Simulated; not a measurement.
**5 layers of WSe2, started at antiparallel, shifted by (1/3,2/3) (WSe2 trigonal-prismatic (1H); facing Se atop Se, which symmetry holds and which is mostly a maximum against sliding)**

Method: PBE+D3(BJ) (plane waves to 420 eV, PAW). No spin–orbit coupling; with elements this heavy it can move edges by tenths of an eV. Its k-point mesh 12×12×1, Fermi–Dirac width 0.01 eV. A dipole correction is on.

```
Item                                                                                                          Result
---------------------------------------------------------------------  ---------------------------------------------
gap between facing atomic planes                                                            3.61, 3.60, 3.61, 3.61 Å
step of the vacuum level across the stack (top less bottom)                                                  0.00 eV
PBE gap over the mesh and listed points off it                         1.32 eV, indirect (lowest direct gap 1.67 eV)
valence and conduction edges under the vacuum level of the lower face                               5.01 and 3.69 eV
```

```xyz
15
Lattice="3.2855 0.0000 0.0000 -1.6427 2.8453 0.0000 0.0000 0.0000 47.2000" Properties=species:S:1:pos:R:3 pbc="T T T"
Se     1.6427     0.9484     7.9612
W      0.0000     1.8969     9.6454
Se     1.6427     0.9484    11.3288
Se     1.6427     0.9484    14.9437
W      0.0000     0.0000    16.6266
Se     1.6427     0.9484    18.3094
Se     1.6427     0.9484    21.9142
W      0.0000     1.8969    23.5971
Se     1.6427     0.9484    25.2800
Se     1.6427     0.9484    28.8926
W      0.0000     0.0000    30.5755
Se     1.6427     0.9484    32.2584
Se     1.6427     0.9484    35.8721
W      0.0000     1.8969    37.5555
Se     1.6427     0.9484    39.2397
```
